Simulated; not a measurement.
A structure of Sc-slab on MoSSe (a run towards one local minimum of the spacing) (MoSSe trigonal-prismatic (1H); facing atoms over hollows or bridges; layers strained to one cell) off equilibrium:

```
CELL_PARAMETERS angstrom
      3.21714     0.00000     0.00000
     -1.60857     2.78612     0.00000
      0.00000     0.00000    31.80000
ATOMIC_POSITIONS crystal
  S  0.66667 0.33333 0.28302
  Mo 0.33333 0.66667 0.33113
  Se 0.66667 0.33333 0.38522
  Sc 0.00000 0.00000 0.47642
  Sc 0.33333 0.66667 0.55660
  Sc 0.00000 0.00000 0.63679
  Sc 0.33333 0.66667 0.71698
```

These are PBE+D3(BJ) (plane waves to 420 eV, PAW) values and carry that method's errors. Spin–orbit coupling is left out; the runs are not spin-polarised. Its k-point mesh 15×15×1, Fermi–Dirac width 0.05 eV. A dipole correction is on.

What forces act on the atoms (eV/Å, in the order given)?


```json
[
 {"atom": "S1", "Fx": "0.000", "Fy": "0.000", "Fz": "-0.016"},
 {"atom": "Mo2", "Fx": "0.000", "Fy": "0.000", "Fz": "-0.299"},
 {"atom": "Se3", "Fx": "0.000", "Fy": "0.000", "Fz": "0.796"},
 {"atom": "Sc4", "Fx": "0.000", "Fy": "0.000", "Fz": "-0.256"},
 {"atom": "Sc5", "Fx": "0.000", "Fy": "0.000", "Fz": "-0.330"},
 {"atom": "Sc6", "Fx": "0.000", "Fy": "0.000", "Fz": "0.129"},
 {"atom": "Sc7", "Fx": "0.000", "Fy": "0.000", "Fz": "-0.024"}
]
```
